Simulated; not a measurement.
Functionals compared on the (111)B surface of 3C silicon carbide, C-terminated, 2x2 cell from a buckled start (bottom of the slab: 4 H on 4 bottom sites), in the program (plane waves, PAW). The structure was relaxed with PBE; the other rows are single points on it. Cutoff 420 eV (500 eV for r2SCAN).

Model: 36-atom slab, 9.9 Å thick at the start with caps and adatoms (thin: gaps and levels are the slab's own), 5x5x1 mesh, Fermi-Dirac 0.025 eV, dipole correction, 8 atoms held, the rest relaxed; no symmetry held; no spin (in PBE a spin-polarised start ends 1.09 eV a cell lower), no spin-orbit, no U. The slab shows no gap on its mesh. These notes are the PBE run's.

| functional | work function of the top face (eV) | rough cost of the single point |
|---|---|---|
| PBE | 5.55 | – |
| r2SCAN | … | about 5 core-minutes (a rough figure) |

Question: Complete the blanks.

Answer: 
- r2SCAN, work function of the top face (eV): 5.67

The program is an electronic-structure code.
